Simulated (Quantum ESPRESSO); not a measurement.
A self-consistent single point of a (111) slab of KTaO3 (cut from a parent of space group no. 221; 20 atoms in the cell) with Quantum ESPRESSO.

Method of the run: PBE-D3(0), GBRV 1.5 ultrasoft (PBE) pseudopotentials (plane waves; Quantum ESPRESSO).

```
KTaO3
1.0
    5.59312     0.00000     0.00000
    2.79656     4.84378     0.00000
    0.00000     0.00000    22.07250
K Ta O
4 4 12
Direct
  0.52007   0.52007   0.31714
  0.18674   0.18674   0.42163
  0.85341   0.85341   0.52612
  0.52007   0.52007   0.63062
  0.85341   0.85341   0.36938
  0.52007   0.52007   0.47387
  0.18674   0.18674   0.57837
  0.85341   0.85341   0.68286
  0.52007   0.02007   0.31714
  0.02007   0.02007   0.31714
  0.02007   0.52007   0.31714
  0.18674   0.68674   0.42163
  0.68674   0.68674   0.42163
  0.68674   0.18674   0.42163
  0.85341   0.35341   0.52612
  0.35341   0.35341   0.52612
  0.35341   0.85341   0.52612
  0.52007   0.02007   0.63062
  0.02007   0.02007   0.63062
  0.02007   0.52007   0.63062
```

Reference input (self-consistent single point, DFT, PBE, plane waves, GBRV 1.5 ultrasoft (PBE) pseudopotentials): ecutwfc = 40 Ry; ecutrho = 320 Ry; occupations = smearing; smearing = methfessel-paxton; degauss = 0.0036749 Ry; potentials = {K: k_pbe_v1.4.uspp.F.UPF, Ta: ta_pbe_v1.uspp.F.UPF, O: o_pbe_v1.2.uspp.F.UPF}; K_POINTS = automatic 3 3 1 0 0 0; conv_thr = 1e-10 Ry; mixing_beta = 0.5. This run's input differs from it in these lines:

```diff
@@ -17,2 +17,5 @@
     degauss = 0.0036749,
+    vdw_corr = 'grimme-d3',
+    dftd3_version = 3,
+    dftd3_threebody = .false.,
 /
```

Output, abridged:

```
     Self-consistent Calculation

     iteration #  1     ecut=    40.00 Ry     beta= 0.50

     negative rho (up, down):  3.870E-01 0.000E+00

     total energy              =   -1176.14961323 Ry
     estimated scf accuracy    <      15.76793630 Ry

     iteration #  2     ecut=    40.00 Ry     beta= 0.50

     negative rho (up, down):  3.871E-01 0.000E+00

     total energy              =   -1120.86276409 Ry
     estimated scf accuracy    <    1987.54949375 Ry

     iteration #  3     ecut=    40.00 Ry     beta= 0.50

     negative rho (up, down):  3.883E-01 0.000E+00

     total energy              =   -1179.60212673 Ry
   [... lines left out ...]

     iteration # 43     ecut=    40.00 Ry     beta= 0.50
     Minimization algorithm failed to find Fermi energy: reverting to bisection
     Possible cause: smearing is larger than the electronic band-gap.

     negative rho (up, down):  3.959E-01 0.000E+00

     total energy              =   -1184.38363144 Ry
     estimated scf accuracy    <          4.4E-10 Ry

     iteration # 44     ecut=    40.00 Ry     beta= 0.50
     Minimization algorithm failed to find Fermi energy: reverting to bisection
     Possible cause: smearing is larger than the electronic band-gap.

     negative rho (up, down):  3.959E-01 0.000E+00
     End of self-consistent calculation

     the Fermi energy is     1.2441 ev

!    total energy              =   -1184.38363144 Ry
     estimated scf accuracy    <          7.5E-12 Ry
     smearing contrib. (-TS)   =       0.00050003 Ry
     internal energy E=F+TS    =   -1184.38413147 Ry

     DFT-D3 Dispersion         =      -0.20080190 Ry

     convergence has been achieved in  44 iterations

     negative rho (up, down):  3.959E-01 0.000E+00

     Forces acting on atoms (cartesian axes, Ry/au):

     atom    1 type  1   force =     0.00000092    0.00000053   -0.04315013
     atom    2 type  1   force =     0.00000030    0.00000018   -0.02777049
     atom    3 type  1   force =    -0.00000013   -0.00000008   -0.02293771
     atom    4 type  1   force =     0.00000014    0.00000008   -0.00666291
   [... lines left out ...]
     Total force =     0.495863     Total SCF correction =     0.000009
   [... lines left out ...]

     negative rho (up, down):  3.959E-01 0.000E+00
          total   stress  (Ry/bohr**3)                   (kbar)     P=        9.81
   0.00010775  -0.00000000   0.00000000           15.85       -0.00        0.00
  -0.00000000   0.00010775   0.00000000           -0.00       15.85        0.00
   0.00000000   0.00000000  -0.00001540            0.00        0.00       -2.27

   JOB DONE.
```

The run converged in 44 iterations. Against the reference run the largest force goes from 6.493 to 6.551 eV/Å and the gap on the mesh stays at 0.113 eV. The full log also holds: “WARNING: integrated charge=   159.99941908, expected=   160.00000000”. The full log also holds: “WARNING: integrated charge=   159.99950774, expected=   160.00000000”.

The starting cell comes from a database of computed structures (which also holds hypothetical and non-ambient phases and stackings), without a prior relaxation at this level. The slab is cut from that crystal, and its faces are unrelaxed. Its lattice was rescaled in the plane by a random factor within 2.5 % of one. Spin-orbit coupling is off. Spin polarisation is off. The two faces of this cut differ, and no dipole correction was used. Forces in this geometry exceed 1 eV/Å.

Cost on one core of a shared machine: roughly 20 min.
